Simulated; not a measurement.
**Pb under a change: tensor shear ε_xy = +2.00 %**

The reference is Pb in the fcc (Cu type) structure (space group Fm-3m, No. 225; a = 5.040 Å; relaxed with 0.1 eV smearing). Axes: x, y, z lie along the cube axes.

Modification: tensor shear ε_xy = +2.00 % (engineering shear γ = 0.0400); the atoms relax in the strained cell.

Calculations: PBE/PAW, no spin-orbit coupling. Γ-centred 23×23×23 mesh, Fermi–Dirac width 0.1 eV.

The volume per atom hardly moves (32.01 Å³ against 31.99 Å³) and the space group changes from Fm-3m (No. 225) to Immm (No. 71). The shortest interatomic distance falls by 0.071 Å to 3.493 Å and the energy goes up by 2.6 meV/atom. The pressure (mean of the normal stresses, compression positive) stays essentially unchanged (0.0 GPa against 0.1 GPa) and the band gap is still zero. The stress (xx, yy, zz, yz, xz, xy; compression positive) is (0.1, 0.1, 0.0, 0.0, 0.0, -0.7) GPa.

No phonon test of stability was made.
